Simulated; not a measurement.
A structure of silicene on silicene (facing atoms over hollows or bridges; silicene a predicted or substrate-bound sheet, here free) off equilibrium:

```yaml
crystal:
  lattice:
    - [3.84708, 0.00000, 0.00000]
    - [-1.92354, 3.33167, 0.00000]
    - [0.00000, 0.00000, 22.43000]
  atoms:
    - { symbol: Si, position: [0.33333, 0.66667, 0.40125] }
    - { symbol: Si, position: [0.66667, 0.33333, 0.42086] }
    - { symbol: Si, position: [0.83333, 0.66667, 0.57914] }
    - { symbol: Si, position: [0.50000, 0.00000, 0.59875] }
```

Calculation: PBE+D3(BJ) (plane waves to 420 eV, PAW). No spin–orbit coupling. Its k-point mesh 12×12×1, Fermi–Dirac width 0.05 eV. A dipole correction is on.

### Question
What forces act on the atoms (eV/Å, in the order given)?

### Answer
```
atom     Fx      Fy      Fz
----  -----  ------  ------
Si1   0.000  -0.032  -0.092
Si2   0.000  -0.004   0.335
Si3   0.000   0.000  -0.299
Si4   0.000   0.035   0.056
```
